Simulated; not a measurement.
The parent structure is ZnSiP2 in the chalcopyrite structure (space group I-42d, No. 122; a = 5.3531 Å, c = 10.4452 Å). Axes: x, y, z lie along a, b, c of the conventional cell.

All numbers come from PBEsol (PAW, no SOC).

One thing is altered: every lattice vector is stretched by 1.50 %, atoms relaxed at fixed cell.

Question: Predict the stress tensor and what it implies for the stiffness.

Answer: Stress of the strained cell less that of the base (GPa, compression positive):
```
  -3.73    0.00    0.00
   0.00   -3.73    0.00
   0.00    0.00   -3.77
```

Then B = −ΔP/(ΔV/V₀) with ΔV/V₀ = 0.0457 gives secant stiffness values (nonlinear terms included at this strain): B (at held cell shape, above the free-shape value) ≈ 82 GPa.

As a check, the harmonic strain energy −½ V₀ Δσ:ε is 9.8 meV/atom; the computed energy rise is 10 meV/atom.

Whether these cells are dynamically stable was not tested.
